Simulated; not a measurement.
Bader charge (e) of the atoms of the slab's upper half, from the top down, for a constructed model of the (100) surface of fcc Cu, c(2x2) surface alloy, Pt on one Cu site of the top plane (bottom of the slab: a bare face, its two planes held).

All values below come from PBE (plane waves to 420 eV, PAW).

Set-up: 12 atoms, 9.1 Å thick at the start (thin: gaps and levels are the slab's own); mesh 10x10x1; 0.1 eV smearing; dipole correction on; 4 atoms held, the rest relaxed; symmetry of the start imposed; no spin, no spin-orbit, no U. It is one candidate, not shown to be the stable structure of the face.

| atom | depth (Å) | Bader charge (e) |
|---|---|---|
| Cu12 | 0.00 | 0.23 |
| Pt11 | 0.03 | -0.52 |
| Cu9 | 1.90 | 0.14 |
| Cu10 | 1.90 | 0.14 |
| Cu7 | 3.71 | 0.01 |
| Cu8 | 3.72 | 0.00 |
